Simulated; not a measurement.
DFT, PBE, plane waves, the program's default PAW files: Al(111) slab of 8 layers, 2x2, C adatom, atoms displaced (Al32C), unrelaxed, 33 atoms. Basis and mesh were picked for this test and aren't claimed converged.

| Item | Value |
|---|---|
| cell | 5.73, 5.73, 37.97 Å; 90, 90, 60° |
| distance to the nearest atom | 2.02 to 2.84 Å |
| task | single point |
| k mesh | 6×6×1 |
| hamiltonian.xc | pbe |
| kind of files | paw |
| scf.occupations.method | fermi_dirac |
| scf.occupations.width | 0.1 eV |
| scf.initial_density.chi_scale | 0.1 |
| output.forces | true |
| binding of workers (--pin) | off |
| k-point pools (--kpoint-pools) | 1 |
| memory maximum (--max-ram) | 8GiB |
| accuracy | medium (default) |
| basis.precision | auto (default) |
| basis.xc_grid | 2 (default) |
| scf.eigensolver.kind | auto (default) |
| scf.convergence.dr2_threshold | 1e-07 (default) |
| scf.lower_state_search | light (default) |
| k-points after symmetry | 20 |
| bands at the start | 83 |
| electrons | 100 |
| plane waves at Γ | 21175 |
| cutoff (eV) | 420 |
| FFT grid | 40×40×256 |
| symmetry operations | 1 |

Settings of this run: scf.mixing.algorithm = auto, scf.mixing.preconditioner = none; 4 threads.

```
iteration  dr2 (eV)     Hψ
---------  --------  -----
1            4.27e3  12458
2            1.08e5  59782
3            4.24e4  31170
4            4.73e4  20163
5            2.66e4  21505
6            5.07e3  18712
7            1.61e3  10799
8            1.09e3   5570
9            1.43e3  15905
10           3.52e2   8305
11           9.55e0   5138
12           4.54e2   5737
13           1.20e1   5451
14           7.80e0   3080
15          1.82e-1   1655
16          4.55e-2   2606
17          9.00e-2   1839
18          3.87e-3   1606
19          1.48e-2   2460
20          1.08e-2   1589
21          5.30e-3   1594
22          2.45e-4   1612
23          4.05e-4   1877
24          3.02e-5   1836
25          1.32e-3   2192
26          8.73e-5   1591
27          3.08e-5   1589
28          2.35e-6   1589
29          1.22e-6   1597
30          1.65e-7   1630
31          4.60e-8  13639
```

It converged after 31 SCF iterations.

Question: The cycle is slow. Which setting should be changed?

Answer: This is not unique; one that fits is scf.mixing.preconditioner = auto (default) (16 SCF iterations), all else kept. The other changes of this size gave: scf.mixing.preconditioner = local_kerker (26); scf.mixing.preconditioner = kerker_dos (38); scf.mixing.preconditioner = kerker (47). In that run the program took: scf.mixing.algorithm MSR1, scf.mixing.preconditioner LDOS, scf.eigensolver.kind band_cg, --slots 4. The change moves the result by: energy under 0.001 meV/atom, forces (largest component) 0.24 meV/Å. Counts are of single runs.

Keys are those of the program.
